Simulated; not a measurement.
```
CELL_PARAMETERS angstrom
      4.70726     0.00000     0.00000
     -2.35363     4.07661     0.00000
      0.00000     0.00000    38.40448
ATOMIC_POSITIONS crystal
  Sn 0.00000 0.00000 0.99984
  Sn 0.00000 0.00000 0.07536
  Sn 0.33333 0.66667 0.10031
  Sn 0.33333 0.66667 0.17522
  Sn 0.66667 0.33333 0.20014
  Sn 0.66667 0.33333 0.27514
  Sn 0.00000 0.00000 0.30006
  Sn 0.00000 0.00000 0.37508
  Sn 0.33333 0.66667 0.39999
  Sn 0.33333 0.66667 0.47501
  Sn 0.66667 0.33333 0.49992
  Sn 0.66667 0.33333 0.57494
  Sn 0.00000 0.00000 0.59986
  Sn 0.00000 0.00000 0.67486
  Sn 0.33333 0.66667 0.69978
  Sn 0.33333 0.66667 0.77469
  Sn 0.66667 0.33333 0.79964
  Sn 0.66667 0.33333 0.87516
  Sn 0.33333 0.66667 0.90011
  Sn 0.33333 0.66667 0.97489
```

Computed with PBE (plane waves to 420 eV, PAW). Scalar-relativistic, without spin–orbit coupling. Its k-point mesh 12×12×2, Fermi–Dirac width 0.01 eV.

### Question
This stack holds a planar fault. Which, and at what energy?

### Answer
1 × extrinsic fault in 3C of Sn, layers hccccccchc; about 58 mJ/m² each.
